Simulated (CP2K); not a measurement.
# Several settings converged on a (001) slab of WS2 (cut from a parent of space group no. 194; 6 atoms in the cell)

```xyz
6
Lattice="3.1406 0.0000 0.0000 -1.5703 2.7198 0.0000 0.0000 0.0000 23.2859" Properties=species:S:1:pos:R:3 pbc="T T T"
W      1.5703     0.9066    14.7137
W      0.0000     1.8132     8.5722
S      1.5703     0.9066    10.1444
S      0.0000     1.8132    16.2859
S      0.0000     1.8132    13.1415
S      1.5703     0.9066     7.0000
```

Base method: PBE, GPW, DZVP-MOLOPT-SR-GTH basis, GTH-PBE potentials (GTH_POTENTIALS) (CP2K).

Base settings: CUTOFF = 500 Ry; REL_CUTOFF = 40 Ry; SMEAR/METHOD = FERMI_DIRAC; ELECTRONIC_TEMPERATURE = 580.23 K; KPOINTS/SCHEME = MONKHORST-PACK 4 4 1; GAMMA_CENTERED = T; XC_FUNCTIONAL = PBE; W/BASIS_SET = DZVP-MOLOPT-SR-GTH-q14; W/POTENTIAL = GTH-PBE-q14; S/BASIS_SET = DZVP-MOLOPT-SR-GTH-q6.

**The vacuum**

The mesh stays at the base's, so the ladder's end is converged at best in this setting alone.

Only quantities that move along the ladder and can be compared are tabulated; forces are left out, as grid noise moves with the cell.

```tsv
vacuum between outermost atoms (Å)	free energy less the last step's (meV/atom)
3.0	7.61
4.0	-1.68
5.0	-0.52
6.0	-0.04
7.0	-0.02
8.0	-0.11
10.0	-0.04
12.0	0.04
14.0	0.00
17.0	0.02
20.0	0.03
25.0	-0.06
30.0	0.00
```

Smallest vacuum between outermost atoms (Å) that holds the free energy within 2 meV/atom of the last step, with all finer ones: 4.0; the step before is off by 7.6 meV/atom.

**The k-point mesh**

Moved along: GAMMA_CENTERED.

Only quantities that move along the ladder and can be compared are tabulated.

```tsv
KPOINTS/SCHEME	free energy less the last step's (meV/atom)	largest difference of a force vector from the last step's (eV/Å)
MONKHORST-PACK 2 2 1	348.67	0.425
MONKHORST-PACK 3 3 1	20.50	0.244
MONKHORST-PACK 4 4 1	-17.97	0.079
MONKHORST-PACK 5 5 1	0.14	0.003
MONKHORST-PACK 6 6 1	0.79	0.005
MONKHORST-PACK 7 7 1	-0.31	0.002
MONKHORST-PACK 8 8 1	0.04	0.000
MONKHORST-PACK 9 9 1	0.06	0.001
MONKHORST-PACK 10 10 1	-0.02	0.000
MONKHORST-PACK 12 12 1	0.00	0.000
MONKHORST-PACK 14 14 1	0.00	0.000
MONKHORST-PACK 16 16 1	0.00	0.000
MONKHORST-PACK 19 19 1	0.00	0.000
MONKHORST-PACK 23 23 1	0.00	0.000
```

Coarsest KPOINTS/SCHEME that holds the forces within 0.005 eV/Å of the last step, with all finer ones: MONKHORST-PACK 5 5 1; the step before is off by 0.079 eV/Å.

Coarsest KPOINTS/SCHEME that holds the free energy within 0.5 meV/atom of the last step, with all finer ones: MONKHORST-PACK 7 7 1; the step before is off by 0.79 meV/atom.

**The cutoff of the density grid**

The mesh stays at the base's, so the ladder's end is converged at best in this setting alone.

Only quantities that move along the ladder and can be compared are tabulated.

```csv
CUTOFF,largest difference of a force vector from the last step's (eV/Å)
250 Ry,0.022
300 Ry,0.001
350 Ry,0.003
420 Ry,0.001
500 Ry,0.001
600 Ry,0.000
750 Ry,0.003
1000 Ry,0.000
```

Coarsest CUTOFF that holds the forces within 0.01 eV/Å of the last step, with all finer ones: 300 Ry; the step before is off by 0.022 eV/Å.

On the base run: the starting cell has typed, rounded lattice constants, without a prior relaxation at this level. The slab is cut from that crystal, and its faces are unrelaxed. Its lattice was rescaled by up to half a per cent. Spin polarisation is off. Values carry the incompleteness of an atom-centred basis.
